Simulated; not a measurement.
A junction of CsPbBr3 and CsSnBr3 (cubic perovskite type) with the (001) plane, the lattice of CsSnBr3, an extra in-plane strain of -3 %, plain interfaces has a valence offset of +0.97 eV and a conduction offset of -0.10 eV (CsSnBr3 less CsPbBr3; cell of 4/4 layers).

Plane-wave PAW runs of the program at 420 eV without spin–orbit coupling: superlattices relaxed at PBE give the line-up of the potential, and HSE06 the edges of the strained bulks, on coarser meshes and at the points of PBE's edges. Conduction edges are the lowest valleys, and lattices are PBE's, which mostly lie over measured ones. Materials are held in the type named, stable or not.

The perovskites are held untilted by symmetry.

The pair is picked from cases where an offset moves by 0.05 eV or more; larger jumps than 0.2 eV per 1 % of strain, or 0.6 eV, are left out as doubtful line-ups.

**Question.** How do they change on going to an extra in-plane strain of +2 %, all else kept?

**Answer.** The valence offset stays within 0.05 eV, at +0.93 eV, and the conduction offset moves by -0.15 eV to -0.25 eV.
